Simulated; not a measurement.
Cell and atoms of amorphous Si64H8 on silicon (001): Atoms 1 to 63 are the crystal's; the lateral cell is the crystal's, and c was relaxed.

```yaml
crystal:
  lattice:
    - [11.60333, 0.00000, 0.00000]
    - [0.00000, 11.60333, 0.00000]
    - [0.00000, 0.00000, 20.08789]
  atoms:
    - { symbol: Si, position: [0.00290, 0.00363, 0.00640] }
    - { symbol: Si, position: [0.02217, 0.34170, 0.01067] }
    - { symbol: Si, position: [0.01016, 0.66636, 0.01525] }
    - { symbol: Si, position: [0.34009, 0.00459, 0.01034] }
    - { symbol: Si, position: [0.35792, 0.33603, 0.01313] }
    - { symbol: Si, position: [0.34777, 0.67099, 0.01201] }
    - { symbol: Si, position: [0.72675, 0.00584, 0.01275] }
    - { symbol: Si, position: [0.69177, 0.33417, 0.00559] }
    - { symbol: Si, position: [0.67654, 0.67277, 0.00739] }
    - { symbol: Si, position: [0.01510, 0.17173, 0.07480] }
    - { symbol: Si, position: [0.01646, 0.50261, 0.08183] }
    - { symbol: Si, position: [0.01052, 0.83797, 0.07638] }
    - { symbol: Si, position: [0.35121, 0.16912, 0.07859] }
    - { symbol: Si, position: [0.35268, 0.50354, 0.07939] }
    - { symbol: Si, position: [0.34540, 0.83806, 0.07751] }
    - { symbol: Si, position: [0.68787, 0.17113, 0.07514] }
    - { symbol: Si, position: [0.68473, 0.50312, 0.07401] }
    - { symbol: Si, position: [0.68892, 0.83786, 0.07502] }
    - { symbol: Si, position: [0.18163, 0.17148, 0.14371] }
    - { symbol: Si, position: [0.18364, 0.50516, 0.14617] }
    - { symbol: Si, position: [0.17794, 0.83852, 0.14388] }
    - { symbol: Si, position: [0.52034, 0.16561, 0.14364] }
    - { symbol: Si, position: [0.52157, 0.50089, 0.14360] }
    - { symbol: Si, position: [0.51759, 0.83822, 0.14108] }
    - { symbol: Si, position: [0.85197, 0.17161, 0.14564] }
    - { symbol: Si, position: [0.84776, 0.50472, 0.14647] }
    - { symbol: Si, position: [0.85105, 0.83759, 0.14754] }
    - { symbol: Si, position: [0.17833, 0.00493, 0.21039] }
    - { symbol: Si, position: [0.18049, 0.33772, 0.21215] }
    - { symbol: Si, position: [0.18052, 0.67225, 0.21221] }
    - { symbol: Si, position: [0.51937, 0.99993, 0.21074] }
    - { symbol: Si, position: [0.52012, 0.33448, 0.21014] }
    - { symbol: Si, position: [0.52171, 0.67071, 0.20865] }
    - { symbol: Si, position: [0.84987, 0.00509, 0.21328] }
    - { symbol: Si, position: [0.84835, 0.33793, 0.21422] }
    - { symbol: Si, position: [0.85035, 0.67094, 0.21523] }
    - { symbol: Si, position: [0.01582, 0.00795, 0.28139] }
    - { symbol: Si, position: [0.01546, 0.33544, 0.28213] }
    - { symbol: Si, position: [0.01737, 0.67000, 0.28333] }
    - { symbol: Si, position: [0.34791, 0.00263, 0.27359] }
    - { symbol: Si, position: [0.35135, 0.34299, 0.27466] }
    - { symbol: Si, position: [0.35225, 0.67261, 0.27386] }
    - { symbol: Si, position: [0.68345, 0.99843, 0.28009] }
    - { symbol: Si, position: [0.68218, 0.33452, 0.28141] }
    - { symbol: Si, position: [0.68237, 0.67108, 0.28104] }
    - { symbol: Si, position: [0.00992, 0.17082, 0.35337] }
    - { symbol: Si, position: [0.01597, 0.50015, 0.35058] }
    - { symbol: Si, position: [0.01715, 0.84164, 0.34821] }
    - { symbol: Si, position: [0.34688, 0.17350, 0.33554] }
    - { symbol: Si, position: [0.35591, 0.50917, 0.34433] }
    - { symbol: Si, position: [0.35024, 0.83667, 0.34113] }
    - { symbol: Si, position: [0.68282, 0.16431, 0.34593] }
    - { symbol: Si, position: [0.68655, 0.50353, 0.34787] }
    - { symbol: Si, position: [0.68438, 0.83493, 0.35112] }
    - { symbol: Si, position: [0.18905, 0.18114, 0.41035] }
    - { symbol: Si, position: [0.18861, 0.51212, 0.41299] }
    - { symbol: Si, position: [0.18768, 0.84436, 0.41231] }
    - { symbol: Si, position: [0.50823, 0.16943, 0.40402] }
    - { symbol: Si, position: [0.52205, 0.51105, 0.41631] }
    - { symbol: Si, position: [0.50959, 0.83912, 0.41367] }
    - { symbol: Si, position: [0.83844, 0.16523, 0.42077] }
    - { symbol: Si, position: [0.84842, 0.48916, 0.41794] }
    - { symbol: Si, position: [0.85509, 0.82983, 0.41828] }
    - { symbol: Si, position: [0.67274, 0.54533, 0.81273] }
    - { symbol: Si, position: [0.39369, 0.50677, 0.70865] }
    - { symbol: Si, position: [0.34504, 0.53826, 0.81989] }
    - { symbol: Si, position: [0.79483, 0.82221, 0.77123] }
    - { symbol: Si, position: [0.87651, 0.65626, 0.48037] }
    - { symbol: Si, position: [0.32158, 0.73701, 0.80314] }
    - { symbol: Si, position: [0.86163, 0.33951, 0.93867] }
    - { symbol: Si, position: [0.02242, 0.44627, 0.81428] }
    - { symbol: Si, position: [0.51840, 0.06547, 0.57552] }
    - { symbol: Si, position: [0.78711, 0.68749, 0.58126] }
    - { symbol: Si, position: [0.48620, 0.82727, 0.84051] }
    - { symbol: Si, position: [0.94986, 0.80162, 0.60944] }
    - { symbol: Si, position: [0.97169, 0.27988, 0.66427] }
    - { symbol: Si, position: [0.02093, 0.78506, 0.83022] }
    - { symbol: Si, position: [0.53243, 0.65182, 0.67731] }
    - { symbol: Si, position: [0.50207, 0.26909, 0.57558] }
    - { symbol: Si, position: [0.92386, 0.65552, 0.76019] }
    - { symbol: Si, position: [0.03895, 0.65059, 0.55262] }
    - { symbol: Si, position: [0.60234, 0.75399, 0.57897] }
    - { symbol: Si, position: [0.85990, 0.02474, 0.79668] }
    - { symbol: Si, position: [0.23362, 0.72455, 0.69730] }
    - { symbol: Si, position: [0.97111, 0.25020, 0.85371] }
    - { symbol: Si, position: [0.97719, 0.98193, 0.56675] }
    - { symbol: Si, position: [0.19326, 0.67909, 0.48080] }
    - { symbol: Si, position: [0.84740, 0.65567, 0.94643] }
    - { symbol: Si, position: [0.82981, 0.99396, 0.48735] }
    - { symbol: Si, position: [0.24471, 0.54456, 0.63540] }
    - { symbol: Si, position: [0.50811, 0.69381, 0.93988] }
    - { symbol: Si, position: [0.51009, 0.67898, 0.48494] }
    - { symbol: Si, position: [0.52061, 0.34502, 0.94401] }
    - { symbol: Si, position: [0.77189, 0.32970, 0.47630] }
    - { symbol: Si, position: [0.17638, 0.66107, 0.95028] }
    - { symbol: Si, position: [0.81577, 0.51418, 0.63702] }
    - { symbol: Si, position: [0.34684, 0.67068, 0.55253] }
    - { symbol: Si, position: [0.02878, 0.08583, 0.66064] }
    - { symbol: Si, position: [0.18013, 0.49700, 0.88134] }
    - { symbol: Si, position: [0.00191, 0.56365, 0.66140] }
    - { symbol: Si, position: [0.24058, 0.06933, 0.78544] }
    - { symbol: Si, position: [0.19394, 0.33110, 0.94560] }
    - { symbol: Si, position: [0.85196, 0.00945, 0.92050] }
    - { symbol: Si, position: [0.24786, 0.11185, 0.66768] }
    - { symbol: Si, position: [0.45324, 0.00984, 0.46965] }
    - { symbol: Si, position: [0.17483, 0.99906, 0.93930] }
    - { symbol: Si, position: [0.44342, 0.01523, 0.78733] }
    - { symbol: Si, position: [0.51351, 0.51767, 0.88233] }
    - { symbol: Si, position: [0.68223, 0.95148, 0.57190] }
    - { symbol: Si, position: [0.84820, 0.50451, 0.86827] }
    - { symbol: Si, position: [0.05053, 0.80179, 0.70845] }
    - { symbol: Si, position: [0.81970, 0.32907, 0.58990] }
    - { symbol: Si, position: [0.84872, 0.81926, 0.88303] }
    - { symbol: Si, position: [0.86367, 0.21719, 0.75837] }
    - { symbol: Si, position: [0.26751, 0.34666, 0.45766] }
    - { symbol: Si, position: [0.24855, 0.01510, 0.46784] }
    - { symbol: Si, position: [0.11119, 0.41310, 0.70570] }
    - { symbol: Si, position: [0.19521, 0.82092, 0.87913] }
    - { symbol: Si, position: [0.65244, 0.49088, 0.70166] }
    - { symbol: Si, position: [0.41474, 0.98700, 0.66696] }
    - { symbol: Si, position: [0.17858, 0.98188, 0.57478] }
    - { symbol: Si, position: [0.05417, 0.98402, 0.76401] }
    - { symbol: Si, position: [0.61627, 0.73166, 0.77414] }
    - { symbol: Si, position: [0.48006, 0.33599, 0.46766] }
    - { symbol: Si, position: [0.15526, 0.17072, 0.87560] }
    - { symbol: Si, position: [0.30822, 0.84012, 0.61379] }
    - { symbol: Si, position: [0.64646, 0.30766, 0.65122] }
    - { symbol: H, position: [0.25614, 0.23737, 0.65183] }
    - { symbol: H, position: [0.63107, 0.20749, 0.69820] }
    - { symbol: H, position: [0.75750, 0.28840, 0.77169] }
    - { symbol: H, position: [0.75017, 0.96176, 0.63571] }
    - { symbol: H, position: [0.38703, 0.28996, 0.60658] }
    - { symbol: H, position: [0.44458, 0.00462, 0.96509] }
    - { symbol: H, position: [0.44449, 0.38845, 0.69958] }
    - { symbol: H, position: [0.51478, 0.24685, 0.89501] }
```

All values below come from PBE, scalar-relativistic without spin-orbit coupling (plane waves to 420 eV, PAW).

The film was packed at random, melted and quenched on the CHGNet potential while the crystal's atoms were held, annealed with the faces free, and all was then relaxed with DFT. The hot cell started wider than the set density and was brought back towards it in steps. It is the lowest in DFT energy of 4 quenches. It is a model cell: composition and starting density were chosen by hand. No dispersion term was used.

Neighbours within Si-Si 2.68 Å, Si-H 1.72 Å, H-H 0.90 Å count as bonded.

Question: Which bonds join crystal and film, and how many per nm² of interface (two interfaces a cell)?

Answer: Si-Si: 34 (12.6 per nm²), Si-H: 1 (0.4 per nm²).

Question: Give the coordination and bond lengths of the film's atoms.

Answer: 
| Property | Result |
|---|---|
| Mean coordination of Si | 3.98 (3 with 3, 59 with 4, 2 with 5) |
| Mean coordination of H | 1.00 (8 with 1) |
| Mean Si-Si bond | 2.374 Å (spread 0.062 Å) |
| Mean Si-H bond | 1.503 Å (spread 0.006 Å) |
| Bond angle at Si | mean 107.7°, spread 16.0° |
